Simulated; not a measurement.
```
CELL_PARAMETERS angstrom
      3.88644     0.00000     0.00000
     -1.94322     3.36576     0.00000
      0.00000     0.00000    22.32797
ATOMIC_POSITIONS crystal
  Ga 0.00000 0.00000 0.00046
  P  0.00000 0.00000 0.10769
  Ga 0.66667 0.33333 0.14345
  P  0.66667 0.33333 0.25016
  Ga 0.33333 0.66667 0.28586
  P  0.33333 0.66667 0.39261
  Ga 0.00000 0.00000 0.42832
  P  0.00000 0.00000 0.53503
  Ga 0.66667 0.33333 0.57095
  P  0.66667 0.33333 0.67819
  Ga 0.00000 0.00000 0.71417
  P  0.00000 0.00000 0.82133
  Ga 0.66667 0.33333 0.85731
  P  0.66667 0.33333 0.96448
```

These are PBE (plane waves to 420 eV, PAW) values and carry that method's errors. Spin–orbit coupling is left out; PBE gaps are too small against experiment. Its k-point mesh 9×9×2, Fermi–Dirac width 0.01 eV.

Q: Which polytype is this, and how does it compare with the cubic form?

A: GaP 7H (hccchhh), stacking ACBACAC, hexagonality 57 %, space group P3m1 (a stacking that need not occur in nature); +5.2 meV/atom against 3C, layer spacing over a = 0.8207 (ideal 0.8165).
